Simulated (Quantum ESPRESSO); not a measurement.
```xyz
5
Lattice="3.1924 -3.1985 0.0000 3.1924 3.1985 0.0000 0.0000 0.0000 4.5108" Properties=species:S:1:pos:R:3 pbc="T T T"
K      0.0000     0.0000     2.4054
Hg     3.1924     0.0000     0.0000
F      1.5962     1.5992     0.0000
F      1.5962    -1.5992     0.0000
F      3.1924     0.0000     2.2554
```

Level of theory: LDA (PZ), GBRV 1.5 ultrasoft (LDA) pseudopotentials (plane waves; Quantum ESPRESSO).

The set-up and first iterations of a Quantum ESPRESSO log for KHgF₃ (Cmm2, 5 atoms in the cell):

```
     Message from routine setup:
     using ibrav=0 with symmetry is DISCOURAGED, use correct ibrav instead
     G-vector sticks info
     --------------------
     sticks:   dense  smooth     PW     G-vecs:    dense   smooth      PW
     Sum        1161     937    261                29551    21251    3223

     bravais-lattice index     =            0
     lattice parameter (alat)  =       8.5397  a.u.
     unit-cell volume          =     621.6357 (a.u.)^3
     number of atoms/cell      =            5
     number of atomic types    =            3
     number of electrons       =        42.00
     number of Kohn-Sham states=           27
     kinetic-energy cutoff     =      40.0000  Ry
     charge density cutoff     =     200.0000  Ry
     scf convergence threshold =      1.0E-10
     mixing beta               =       0.3000
     number of iterations used =            8  plain     mixing
     energy convergence thresh.=      1.0E-04
   [... lines left out ...]
     Q(r) pseudized with  8 coefficients,  rinner =    0.950   0.950   0.950

     atomic species   valence    mass     pseudopotential
     K                 9.00    39.09830     K ( 1.00)
     Hg               12.00   200.59200     Hg( 1.00)
     F                 7.00    18.99840     F ( 1.00)

      4 Sym. Ops. (no inversion) found

   Cartesian axes

     site n.     atom                  positions (alat units)
         1        K      tau(   1) = (   0.0000000   0.0000000   0.5322872  )
         2        Hg     tau(   2) = (   0.7064302   0.0000000   0.0000000  )
         3        F      tau(   3) = (   0.3532151   0.3538914   0.0000000  )
         4        F      tau(   4) = (   0.3532151  -0.3538914   0.0000000  )
         5        F      tau(   5) = (   0.7064302   0.0000000   0.4990945  )

     number of k points=     8
                       cart. coord. in units 2pi/alat
        k(    1) = (   0.0000000   0.0000000   0.0000000), wk =   0.0740741
        k(    2) = (   0.0000000   0.0000000   0.3339381), wk =   0.1481481
        k(    3) = (   0.2359280   0.2354772   0.0000000), wk =   0.2962963
   [... 5 lines left out ...]

     Dense  grid:    29551 G-vectors     FFT dimensions: (  40,  40,  40)

     Smooth grid:    21251 G-vectors     FFT dimensions: (  36,  36,  36)

     Initial potential from superposition of free atoms

     starting charge      41.4972, renormalised to      42.0000
     Self-consistent Calculation

     iteration #  1     ecut=    40.00 Ry     beta= 0.30

     total energy              =    -310.28773605 Ry
     estimated scf accuracy    <       0.44734971 Ry

     iteration #  2     ecut=    40.00 Ry     beta= 0.30

     total energy              =    -310.36442574 Ry
     estimated scf accuracy    <       0.04732952 Ry

     iteration #  3     ecut=    40.00 Ry     beta= 0.30

     total energy              =    -310.35636029 Ry
     estimated scf accuracy    <       0.01852630 Ry
```

How does the run end?

The relaxation ended unconverged. It gives no final result for the task that was set. Warnings to mind: WARNING: bfgs curvature condition failed, Theta= 0.822; c_bands:  1 eigenvalues not converged; WARNING: bfgs curvature condition failed, Theta= 0.833. The log goes on:

```
   [... 7 blocks of this kind left out ...]

     iteration # 11     ecut=    40.00 Ry     beta= 0.30

     total energy              =    -310.35918480 Ry
     estimated scf accuracy    <          2.7E-09 Ry

     iteration # 12     ecut=    40.00 Ry     beta= 0.30
     End of self-consistent calculation

     highest occupied, lowest unoccupied level (ev):     2.7119    3.5612

!    total energy              =    -310.35918480 Ry
     estimated scf accuracy    <          2.3E-11 Ry

     convergence has been achieved in  12 iterations

     Forces acting on atoms (cartesian axes, Ry/au):

     atom    1 type  1   force =     0.00000000    0.00000000    0.00151007
     atom    2 type  2   force =     0.00000000    0.00000000    0.00349749
     atom    3 type  3   force =     0.00000000    0.00000000   -0.00297743
     atom    4 type  3   force =     0.00000000    0.00000000   -0.00297743
     atom    5 type  3   force =     0.00000000    0.00000000    0.00094729

     Total force =     0.005757     Total SCF correction =     0.000002

     BFGS Geometry Optimization
     Energy error            =      3.3E-05 Ry
     Gradient error          =      3.5E-03 Ry/Bohr

     number of scf cycles    =   1
   [... lines left out ...]
     highest occupied, lowest unoccupied level (ev):     2.4817    3.4757
!    total energy              =    -310.36637166 Ry
     Total force =     0.000205     Total SCF correction =     0.000002
     Final energy             =    -310.3663716575 Ry
   [... lines left out ...]

     File ./tmp/KHgF3.bfgs deleted, as requested
Begin final coordinates

ATOMIC_POSITIONS (crystal)
K                0.0000000000        0.0000000000        0.6282280076
Hg               0.5000000000        0.5000000000        0.0147346502
F                0.0000000000        0.5000000000       -0.0567846311
F                0.5000000000        0.0000000000       -0.0567846311
F                0.5000000000        0.5000000000        0.5038596045
End final coordinates

   JOB DONE.
```

The starting cell comes from a database of computed structures (which also holds hypothetical and non-ambient phases and stackings), without a prior relaxation at this level. Its lattice was rescaled by up to half a per cent. For this run, on top of that: one atom moved by 0.15 angstrom. Spin-orbit coupling is off.

The run was DFT, LDA (PZ), plane waves, GBRV 1.5 ultrasoft (LDA) pseudopotentials. Main settings of its input:

- ecutwfc: 40 Ry
- ecutrho: 200 Ry
- occupations: fixed
- potentials: {K: k_lda_v1.4.uspp.F.UPF, Hg: hg_lda_v1.uspp.F.UPF, F: f_lda_v1.4.uspp.F.UPF}
- K_POINTS: automatic 3 3 3 0 0 0
- forc_conv_thr: 3.9e-05 Ry/bohr
- nbnd: 27
- conv_thr: 1e-10 Ry
- mixing_beta: 0.3
